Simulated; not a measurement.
# Mg2Ge: pressure series

Take Mg$_{2}$Ge in the anti-fluorite structure (space group Fm-3m, No. 225) as the base.

```
Mg2Ge
1.0
    0.00000     3.14325     3.14325
    3.14325     0.00000     3.14325
    3.14325     3.14325     0.00000
Mg Ge
2 1
Cartesian
  1.57162   1.57162   1.57162
  4.71487   4.71487   4.71487
  0.00000   0.00000   0.00000
```

Cell and atoms are relaxed at each pressure.

Calculations: LDA (PAW; 420 eV plane waves; spin-orbit coupling left out).

Notes on the quantities. enthalpy: H = E + PV relative to the base's energy.

```
variant            lattice parameter a  band gap       enthalpy
-----------------  -------------------  --------  -------------
base                          628.6 pm   0.10 eV              –
pressure −2 GPa               636.8 pm   0.14 eV  -0.26 eV/atom
pressure −1 GPa                    [?]       [?]  -0.13 eV/atom
pressure 0.9 GPa              625.4 pm   0.09 eV  +0.12 eV/atom
pressure 4.5 GPa              614.3 pm      zero  +0.56 eV/atom
pressure 9 GPa                603.2 pm      zero  +1.09 eV/atom
pressure 15 GPa               591.4 pm      zero  +1.75 eV/atom
pressure 22.5 GPa             579.7 pm      zero  +2.54 eV/atom
pressure 30 GPa               570.1 pm      zero  +3.28 eV/atom
```

Task: Fill in the withheld entries from the trend.

Result: 
- pressure −1 GPa, lattice parameter a: 632.5 pm
- pressure −1 GPa, band gap: 0.12 eV

Load acts through the strain it causes; cell and atoms are relaxed under it. Stability against distortions was not tested. Competing high-pressure phases were not computed. The final runs are not spin-polarised. Gaps under 0.05 eV, about the width of the smearing, are given as zero. The zero or small gap of Mg2Ge can change with the level of theory.
